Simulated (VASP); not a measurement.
MgS: transverse stress against strain

MgS (rock salt, Fm-3m, 17.813 Å³/atom and stress up to 0.02 GPa in the relaxed cell, cube axes along x, y and z) under a strain ε along a cube axis (axis z), the other axes held. PBE in VASP (plane waves, PAW), 480 eV, 10×10×10 Γ-centred mesh, Gaussian smearing 0.05 eV; ions are relaxed, or left where forces stay under 0.02 eV/Å, within the symmetry of each cell. Stress is positive for a compressed cell.

Here s stands for strain and y for stress xx.

| strain (%) | stress xx (GPa) |
|---|---|
| -1.50 | 0.63 |
| -1.00 | 0.40 |
| -0.50 | 0.19 |
| 0.00 | -0.02 |
| 0.50 | -0.23 |
| 1.00 | -0.43 |
| 1.50 | -0.63 |
| 3.00 | ? |

The 7 complete rows are fitted with a straight line, y against s. Means: s 0, y -0.013. About the means, the sum of products is -2.9300 and the sum of squares of s is 7.0000; the slope is their ratio. Least squares gives y = -0.013 - 0.4186·s. Residuals (row less fit): 0.015, -0.006, -0.006, -0.007, -0.008, 0.002, 0.011; standard error 0.010 (degrees of freedom: 5). The slope gives the elastic constant C12 = 41.9 ± 0.4 GPa (± standard error of the fit, which holds the terms cut off).

Task: What does the fit predict for y at s = 3.00, and how far is the calculated value from it?

Result: y = -0.013 - 0.4186 × 3.0 = -1.269 GPa. The calculation gives -1.20 GPa, 0.069 GPa above the prediction (3.8 % of the range of y in the table). The row lies outside the fitted rows, so this is an extrapolation. From the scatter of the fitted rows alone, a prediction at this place has a standard error of 0.016 GPa, so the miss is 4.3 times that.

A polynomial of degree 2 through the 12 other runs of the series gives -1.20 there, so most of the miss is curvature that the fit leaves out. Rows are the converged runs of the series near zero and its far end, less any whose ions stayed unrelaxed beside relaxed ones; series whose fitted rows scatter by over a few per cent of the range, as at a crossing or softening among them, aren't shown in this form. Most that stay on the fit to the last digits aren't either.
